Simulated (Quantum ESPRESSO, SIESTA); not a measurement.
MnSb (P6_3/mmc, 4 atoms in the cell) computed with different codes at matched settings

Self-consistent single point.

```xyz
4
Lattice="4.0914 0.0000 0.0000 -2.0457 3.5433 0.0000 0.0000 0.0000 5.7010" Properties=species:S:1:pos:R:3 pbc="T T T"
Mn     0.0000     0.0000     0.0000
Mn     0.0000     0.0000     2.8505
Sb     2.0457     1.1811     4.2757
Sb     0.0000     2.3622     1.4252
```
Moments meant for the start (each program seeds them in its own way; μB, in the order of the atoms Mn Mn Sb Sb): 4.0 4.0 0.0 0.0.

Shared settings, as Quantum ESPRESSO writes them: occupations = smearing; smearing = fd; degauss = 0.0073499 Ry; noncolin = true; lspinorb = true; K_POINTS = automatic 5 5 3 0 0 0. Potentials and cutoffs stand in the table.

| code | model | pressure (GPa) | size of the net moment (μB/atom) | cutoff |
|---|---|---|---|---|
| Quantum ESPRESSO | PBE, spin-orbit coupling, PseudoDojo fully relativistic norm-conserving (PBE) pseudopotentials | 0.08 | 1.66 | 100 Ry |
| SIESTA | GGA PBE with spin-orbit coupling, numerical atomic orbitals DZP, PseudoDojo PBE fully relativistic norm-conserving potentials (rewritten from UPF to PSML) | – | 1.66 | grid 400 Ry |

A dash marks a value that a program does not give, or that is left out as unsure.

The spread over the programs that give each value: size of the net moment within 0.00 μB/atom.

SIESTA uses small atom-centred bases, whose incompleteness enters pressures, forces and empty levels differently from a plane-wave cutoff.

The shared mesh is coarse (it stands for a supercell whose shortest vector is 17 Å), so the values are not converged in it.

The starting cell comes from a database of computed structures (which also holds hypothetical and non-ambient phases and stackings), without a prior relaxation at this level. Its lattice was rescaled by a random factor within 2.5 % of one.

Left out of this page: the unnamed code and Elk (with a known weakness of the program).
